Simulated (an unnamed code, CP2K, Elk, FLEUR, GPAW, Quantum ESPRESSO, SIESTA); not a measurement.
## One structure in several programs: a (001) slab of TiAl (cut from a parent of space group no. 123; 4 atoms in the cell)

Self-consistent single point, at a second geometry (lattice scaled in the plane by 0.98). First geometry:

```xyz
4
Lattice="2.8611 0.0000 0.0000 0.0000 2.8611 0.0000 0.0000 0.0000 20.0996" Properties=species:S:1:pos:R:3 pbc="T T T"
Ti     1.4305     1.4305     7.0000
Ti     1.4305     1.4305    11.0664
Al     0.0000     0.0000     9.0332
Al     0.0000     0.0000    13.0996
```

Shared settings, as the unnamed code writes them: kpoints.mp_grid.grid = 8 8 1; scf.occupations.method = fermi_dirac; scf.occupations.width = 0.05 eV. Potentials and cutoffs stand in the table.

```csv
code,model,ΔF from the first geometry (meV/atom),largest force (eV/Å),cutoff
GPAW,"PBE, GPAW PAW datasets PBE (gpaw-data 1.0.1)",-21.3,0.460,850 eV
CP2K,"PBE, GPW, DZVP-MOLOPT-SR-GTH basis, GTH-PBE potentials (GTH_POTENTIALS)",-22.5,0.447,grid 600 Ry
SIESTA,"GGA PBE, numerical atomic orbitals DZP, PseudoDojo PBE standard norm-conserving potentials (rewritten from UPF to PSML)",-28.7,0.455,grid 400 Ry
Elk,"PBE, all-electron FP-LAPW, Elk's shipped species files, default APW+lo basis",-19.4,–,rgkmax 7
Quantum ESPRESSO,"PBE, PseudoDojo standard norm-conserving (PBE) pseudopotentials",-22.8,0.458,85 Ry
unnamed code,"PBE, default PAW files",-22.5,0.460,default
FLEUR,"PBE, all-electron FLAPW (FLEUR, film geometry), scalar-relativistic valence",-21.7,0.457,Kmax 4.1 1/bohr
```

Size of the force on each atom (eV/Å): Sizes of forces hide their directions.

```tsv
code	Ti1	Ti2	Al3	Al4
GPAW	0.337	0.382	0.460	0.258
CP2K	0.328	0.391	0.447	0.267
SIESTA	0.426	0.302	0.455	0.270
Quantum ESPRESSO	0.360	0.368	0.458	0.270
unnamed code	0.355	0.383	0.460	0.278
FLEUR	0.358	0.376	0.457	0.269
```

A dash marks a value that a program does not give, or that is left out as unsure.

On the unnamed code's run: spin polarisation is off. The two faces of this cut differ, and no dipole correction was used.

The spread over the programs that give each value: ΔF from the first geometry within 9.3 meV/atom; largest force within 0.013 eV/Å.

CP2K and SIESTA use small atom-centred bases, whose incompleteness enters pressures, forces and empty levels differently from a plane-wave cutoff. Elk and FLEUR treat all electrons, but the usual bases taken here (sphere radii, linearisation, local orbitals, empty states) were not tested for convergence, so the values are no reference for the others.

The starting cell comes from a database of computed structures (which also holds hypothetical and non-ambient phases and stackings), without a prior relaxation at this level. The slab is cut from that crystal, and its faces are unrelaxed. Its lattice was rescaled in the plane by a random factor within 2.5 % of one. For this run, on top of that: lattice scaled in the plane by 0.98.

Left out of this page: ABINIT (with a known weakness of the program).

Keys are those of the unnamed code.
